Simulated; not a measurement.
Band offset of MgSe/LiBr (001) on MgSe by the potential line-up, from a (001) superlattice of 5 layers of MgSe and 9 of LiBr (both in the rock salt type), in-plane lattice that of MgSe; the cell holds Mg5Se5Li9Br9. Offsets are the edge of LiBr less that of MgSe.

Levels used, each named beside its values: PBE (plane waves to 420 eV, PAW); HSE06 (plane waves to 420 eV, PAW). Geometries and values that name no level are of the first. No spin–orbit coupling; PBE gaps are too small against experiment. Its k-point mesh 6×6×1, Fermi–Dirac width 0.01 eV. HSE06 ran on meshes of its own (5×5×4); its edges and gaps are taken over the mesh and over extra points off it, mostly where PBE has its edges.

| quantity (eV) | MgSe | LiBr |
|---|---|---|
| valence edge over the bulk's mean potential (HSE06) | 2.029 | -0.115 |
| conduction edge over the same (HSE06) | 4.648 | 6.019 |

In the superlattice the mean electrostatic potential energy in LiBr lies +0.205 eV against that in MgSe (PBE).

Q: Work out the offsets and the type of alignment.

A: Valence: -0.115 − (2.029) + (+0.205) = -1.94 eV. Conduction: 6.019 − (4.648) + (+0.205) = +1.58 eV. The junction is type I (straddling).
